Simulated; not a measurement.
Cl on the 1x1 (001) (indexed on the two-atom tetragonal cell) surface of TiAl (cut with top plane Ti), one in a 2x2 cell, energies for each (31.9 Å²). Energies are against ½ Cl2(g), without zero-point or thermal terms; each row is named by its start.

All values below come from PBE (plane waves to 420 eV, PAW).

Model: 21-atom slab, 7.9 Å thick at the start under the adsorbate (thin: gaps and levels are the slab's own), 5x5x1 mesh, Fermi-Dirac 0.1 eV, dipole correction, 8 atoms held, the rest relaxed; each run with such symmetry as its start has; no spin, no spin-orbit, no U, no dispersion correction.

A negative adsorption energy means that the adsorbate is more stable on the surface than in its reference. Heights count from the host atoms within 0.3 Å of the top one.

```
starting site                              E_ads (eV)  height (Å)  nearest host atom (Å)  bonded to  Δ work function (eV)  lateral drift (Å)
-----------------------------------------  ----------  ----------  ---------------------  ---------  --------------------  -----------------
top Ti                                          -2.92        2.34                Ti 2.26         Ti                  0.10                0.0
hollow Ti-Ti-Ti-Ti over Al at depth 1.9 Å       -3.70        1.68                Ti 2.62       4 Ti                 -0.34                0.0
bridge Ti-Ti (span 2.8 Å)                       -3.35        2.04                Ti 2.43       2 Ti                 -0.13                0.0
```
